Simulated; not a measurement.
## (7,4) carbon nanotube

The numbers are results of PBE (plane waves to 420 eV, PAW), not measurements. Mesh 1×1×6. No spin polarisation. Periodic along z alone, with about 11 Å of vacuum beside it. An idealised model, rolled from the flat sheet. It keeps the symmetry and period of its start, so it need not be a minimum against all distortions. Buckling under compression is shut out by symmetry and the short period.

| Item | Value |
|---|---|
| period along the axis (124 atoms) | 13.732 Å |
| mean diameter | 7.64 Å |
| energy over the flat sheet | +137 meV/atom |
| PBE gap | too small to resolve with 49 points between Γ and the zone edge (nearest sampled state 0.011 eV from the Fermi level). Curvature opens a small gap in chiral tubes of this family, which zone folding alone would make metallic |
| work function (PBE) | 4.30 eV |
| axial stiffness dF/dε | 796 nN |
